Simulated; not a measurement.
## A computed series for Mg2Ge: response to strain

Start from Mg2Ge in the anti-fluorite structure (space group Fm-3m, No. 225; a = 6.364 Å). Axes: x, y, z lie along the cube axes.

Strains are applied to the cell and any free atomic positions relax; under biaxial strain the out-of-plane vector relaxes too; under stress the whole cell relaxes.

Method: plane-wave PAW DFT at the PBEsol level (unnamed code 420 eV), scalar-relativistic without spin-orbit coupling, earlier PAW set.

Notes on the quantities. energy relative to the base: free energy F.

```json
[
 {"change": "base", "energy relative to the base": "0 meV/atom", "band gap": "0.08 eV", "volume per atom": "21.48 Å³"},
 {"change": "biaxial strain +0.69 %, plane normal [001], relaxed out of plane", "energy relative to the base": "+0.8 meV/atom", "band gap": "zero", "volume per atom": "21.72 Å³"},
 {"change": "isotropic strain −5.76 %", "energy relative to the base": "+126 meV/atom", "band gap": "zero", "volume per atom": "17.98 Å³"},
 {"change": "isotropic strain −3.12 %", "energy relative to the base": "+34 meV/atom", "band gap": "zero", "volume per atom": "19.53 Å³"},
 {"change": "isotropic strain −1.25 %", "energy relative to the base": "+5.1 meV/atom", "band gap": "zero", "volume per atom": "20.68 Å³"},
 {"change": "uniaxial strain ε_zz = +0.44 %", "energy relative to the base": "+0.1 meV/atom", "band gap": "0.08 eV", "volume per atom": "21.57 Å³"},
 {"change": "uniaxial stress, 5 GPa tension along z", "energy relative to the base": "+17 meV/atom", "band gap": "zero", "volume per atom": "22.25 Å³"},
 {"change": "uniaxial stress, 3 GPa tension along z", "energy relative to the base": "+6.0 meV/atom", "band gap": "zero", "volume per atom": "21.91 Å³"},
 {"change": "uniaxial stress, 8 GPa tension along x", "energy relative to the base": "___", "band gap": "zero", "volume per atom": "___"},
 {"change": "uniaxial stress, 1 GPa tension along z", "energy relative to the base": "+0.6 meV/atom", "band gap": "0.06 eV", "volume per atom": "21.62 Å³"}
]
```

Question: Some entries are withheld; estimate them.

Answer: 
- uniaxial stress, 8 GPa tension along x, energy relative to the base: +48 meV/atom
- uniaxial stress, 8 GPa tension along x, volume per atom: 22.82 Å³

Stability under load was not tested beyond the relaxation. All final runs are without spin polarisation. Gaps under 0.05 eV, about the width of the smearing, are given as zero. The zero or small gap of Mg2Ge can change with the level of theory.
